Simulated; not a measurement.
## PBE against PBEsol: Be2C, electrons 1.5×10^21 cm⁻³

The parent structure is Be2C (space group Fm-3m, No. 225; a = 4.3284 Å).

(Cell as relaxed with PBE.)

Levels (PAW): PBE (420 eV, no SOC); PBEsol (420 eV, without spin-orbit coupling).

Each level relaxes its own structure.

| base | PBE | PBEsol |
|---|---|---|
| volume per atom | 6.76 Å³ | 6.68 Å³ |
| lattice parameter a | 4.328 Å | 4.311 Å |
| band gap | 1.17 eV | 1.08 eV |

One thing is altered: electrons 1.5×10^21 cm⁻³, on a uniform background at fixed cell.

```tsv
quantity	PBE	PBEsol
shift of the gap caused by the change	-0.01 eV	-0.01 eV
gap between the host's bands	1.16 eV	1.07 eV
gap character	indirect, Γ → X	indirect, Γ → X
```

PBE's gap between the host's bands lies 0.09 eV above PBEsol's; the two agree on the shift of the gap caused by the change and gap character. Neither level is exact; PBEsol is the comparison here, not a measurement.

Carriers are added with a uniform compensating background; total energy and stress of such cells depend on the potential's zero and are not compared; many-body gap narrowing is missing at this level. Whether these cells are dynamically stable was not tested.
